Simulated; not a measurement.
Terminations of the (111)B surface of zinc-blende InAs (As plane on top), measured from the surface '2x2 with 3 H on 4 top atoms'. Atoms come from or go to: As: rhombohedral As, H: ½ H2(g), I: ½ I2(g), In: tetragonal indium, Mg: hcp Mg, N: ½ N2(g). ΔE is the energy of forming the row's surface from that one (negative: more stable at these reservoirs); the vacuum level's shift is aligned on the shared bottom. No zero-point or thermal terms. These are constructed structures in small cells; real faces may alloy, dewet or reconstruct in larger ones, and not all known structures of the face are among them. Slabs of about 15 Å with all that they carry, Fermi-Dirac smearing of 0.025 eV. Bottom of the slabs: H caps. Relaxed from the named starts with such symmetry as they have, on meshes of like density; energies extrapolated to zero smearing; no spin-orbit coupling, no U. Spin-polarised runs, if any, are marked in brackets, and their order is one that fits the cell; the others ran without spin. Where a second, spin-polarised start was run, the lower counts. A dash marks a value that is undefined for that row (no clear gap, or no work function of a gapped slab) or was not read reliably on its mesh.

These are PBE (plane waves to 420 eV, PAW) values and carry that method's errors.

```json
[
 {"surface": "NH2 on every top atom [spin start, no net moment]", "atoms added per 1x1": "+1.25 H, +1 N", "ΔE per 1x1 (eV)": "___", "slab gap (eV)": "–", "shift of the vacuum level (eV)": "-1.21", "work function (eV)": "2.66"},
 {"surface": "2x2 In adatom at T4", "atoms added per 1x1": "-0.75 H, +0.25 In", "ΔE per 1x1 (eV)": "0.34", "slab gap (eV)": "–", "shift of the vacuum level (eV)": "-0.07", "work function (eV)": "–"},
 {"surface": "As trimer, 2x2", "atoms added per 1x1": "+0.75 As, -0.75 H", "ΔE per 1x1 (eV)": "___", "slab gap (eV)": "0.23", "shift of the vacuum level (eV)": "0.37", "work function (eV)": "–"},
 {"surface": "I on every top atom [spin start, no net moment]", "atoms added per 1x1": "-0.75 H, +1 I", "ΔE per 1x1 (eV)": "-0.23", "slab gap (eV)": "–", "shift of the vacuum level (eV)": "0.23", "work function (eV)": "4.12"},
 {"surface": "2x2 As vacancy", "atoms added per 1x1": "-0.25 As, -0.75 H", "ΔE per 1x1 (eV)": "0.48", "slab gap (eV)": "–", "shift of the vacuum level (eV)": "0.77", "work function (eV)": "–"},
 {"surface": "2x2 As adatom at T1", "atoms added per 1x1": "+0.25 As, -0.75 H", "ΔE per 1x1 (eV)": "0.77", "slab gap (eV)": "–", "shift of the vacuum level (eV)": "0.27", "work function (eV)": "–"},
 {"surface": "2x2 with 3 H on 4 top atoms", "atoms added per 1x1": "none", "ΔE per 1x1 (eV)": "0.00", "slab gap (eV)": "0.32", "shift of the vacuum level (eV)": "0.00", "work function (eV)": "–"},
 {"surface": "2x2 Mg adatom at H3 [spin, 1.1 μB a cell]", "atoms added per 1x1": "-0.75 H, +0.25 Mg", "ΔE per 1x1 (eV)": "0.23", "slab gap (eV)": "–", "shift of the vacuum level (eV)": "-0.26", "work function (eV)": "4.40"},
 {"surface": "2x2 with 3 NH2 on 4 top atoms", "atoms added per 1x1": "+0.75 H, +0.75 N", "ΔE per 1x1 (eV)": "-0.19", "slab gap (eV)": "–", "shift of the vacuum level (eV)": "-0.21", "work function (eV)": "–"},
 {"surface": "2x2 cell from a buckled start [spin, 1.0 μB a cell]", "atoms added per 1x1": "-0.75 H", "ΔE per 1x1 (eV)": "0.64", "slab gap (eV)": "–", "shift of the vacuum level (eV)": "0.49", "work function (eV)": "–"},
 {"surface": "2x2 As adatom at H3", "atoms added per 1x1": "+0.25 As, -0.75 H", "ΔE per 1x1 (eV)": "0.53", "slab gap (eV)": "–", "shift of the vacuum level (eV)": "0.60", "work function (eV)": "–"},
 {"surface": "2x2 In adatom at H3", "atoms added per 1x1": "-0.75 H, +0.25 In", "ΔE per 1x1 (eV)": "___", "slab gap (eV)": "–", "shift of the vacuum level (eV)": "-0.11", "work function (eV)": "–"}
]
```

**Question.** Fill in the missing entries.

**Answer.** 
- NH2 on every top atom [spin start, no net moment], ΔE per 1x1 (eV): -0.14
- As trimer, 2x2, ΔE per 1x1 (eV): 0.05
- 2x2 In adatom at H3, ΔE per 1x1 (eV): 0.30
